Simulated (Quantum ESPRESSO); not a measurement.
A self-consistent single point of Ba2MgH6 (P-3m1, 9 atoms in the cell) with Quantum ESPRESSO.

Method of the run: LDA (PZ), GBRV 1.5 ultrasoft (LDA) pseudopotentials (plane waves; Quantum ESPRESSO).

```
CELL_PARAMETERS angstrom
      5.71782     0.00000     0.00000
     -2.85891     4.95178     0.00000
      0.00000     0.00000     4.53831
ATOMIC_POSITIONS crystal
  Ba 0.66667 0.33333 0.26704
  Ba 0.33333 0.66667 0.73296
  Mg 0.00000 0.00000 0.00000
  H  0.82964 0.65927 0.77533
  H  0.17036 0.34073 0.22467
  H  0.34073 0.17036 0.77533
  H  0.65927 0.82964 0.22467
  H  0.82964 0.17036 0.77533
  H  0.17036 0.82964 0.22467
```

Reference input (self-consistent single point, DFT, LDA (PZ), plane waves, GBRV 1.5 ultrasoft (LDA) pseudopotentials): ecutwfc = 40 Ry; ecutrho = 200 Ry; occupations = fixed; potentials = {Ba: ba_lda_v1.uspp.F.UPF, Mg: mg_lda_v1.4.uspp.F.UPF, H: h_lda_v1.4.uspp.F.UPF}; K_POINTS = automatic 5 5 5 0 0 0; nbnd = 24; conv_thr = 1e-08 Ry. This run's input differs from it in these lines:

```diff
@@ -14,4 +14,5 @@
    ecutrho = 200
-   occupations = 'fixed'
-   nbnd = 24
+   occupations = 'smearing'
+   smearing = 'fd'
+   degauss = 0.058799
 /
```

Output (repeated stretches shortened):

```
     Self-consistent Calculation

     iteration #  1     ecut=    40.00 Ry     beta= 0.70

     negative rho (up, down):  1.850E-01 0.000E+00

     total energy              =    -272.94319094 Ry
     estimated scf accuracy    <       0.40106213 Ry

     iteration #  2     ecut=    40.00 Ry     beta= 0.70

     negative rho (up, down):  1.817E-01 0.000E+00

     total energy              =    -273.02690798 Ry
     estimated scf accuracy    <       0.01512716 Ry

     iteration #  3     ecut=    40.00 Ry     beta= 0.70

     negative rho (up, down):  1.798E-01 0.000E+00

     total energy              =    -273.03013178 Ry
     estimated scf accuracy    <       0.00050098 Ry

   [... 2 blocks of this kind left out ...]

     iteration #  6     ecut=    40.00 Ry     beta= 0.70
     c_bands:  1 eigenvalues not converged

     negative rho (up, down):  1.788E-01 0.000E+00

     total energy              =    -273.03027365 Ry
     estimated scf accuracy    <       0.00000005 Ry

     iteration #  7     ecut=    40.00 Ry     beta= 0.70

     negative rho (up, down):  1.788E-01 0.000E+00
     End of self-consistent calculation

     the Fermi energy is     6.5159 ev

!    total energy              =    -273.03027367 Ry
     estimated scf accuracy    <          4.1E-09 Ry
     smearing contrib. (-TS)   =      -0.16922424 Ry
     internal energy E=F+TS    =    -272.86104942 Ry

     convergence has been achieved in   7 iterations

     negative rho (up, down):  1.788E-01 0.000E+00

     Forces acting on atoms (cartesian axes, Ry/au):

     atom    1 type  1   force =     0.00000000    0.00000000   -0.00090082
     atom    2 type  1   force =     0.00000000   -0.00000000    0.00090082
     atom    3 type  2   force =     0.00000000    0.00000000    0.00000000
     atom    4 type  3   force =     0.00000000   -0.00321887   -0.00054307
     atom    5 type  3   force =    -0.00000000    0.00321887    0.00054307
   [... lines left out ...]
     Total force =     0.008097     Total SCF correction =     0.000007
   [... lines left out ...]

     negative rho (up, down):  1.788E-01 0.000E+00
          total   stress  (Ry/bohr**3)                   (kbar)     P=      -22.96
  -0.00015150   0.00000000   0.00000000          -22.29        0.00        0.00
   0.00000000  -0.00015150   0.00000000            0.00      -22.29        0.00
   0.00000000   0.00000000  -0.00016526            0.00        0.00      -24.31

   JOB DONE.
```

The run converged in 7 iterations. Against the reference run the free energy drops by 69.4 meV/atom, the pressure goes from -3.23 to -2.30 GPa and the largest force goes from 0.096 to 0.084 eV/Å. These shifts don't describe a better ground state: the reference run has a gap of 2.60 eV, and so wide a Fermi–Dirac smearing excites electrons across it, which adds the large -TS term. With nbnd unset, the run also has only 22 bands for 36 electrons, too few empty ones to hold the whole thermal tail, so the shifts aren't converged in the number of bands either.

The starting cell comes from a database of computed structures (which also holds hypothetical and non-ambient phases and stackings), without a prior relaxation at this level.

Cost on one core of a shared machine: roughly 30 s.
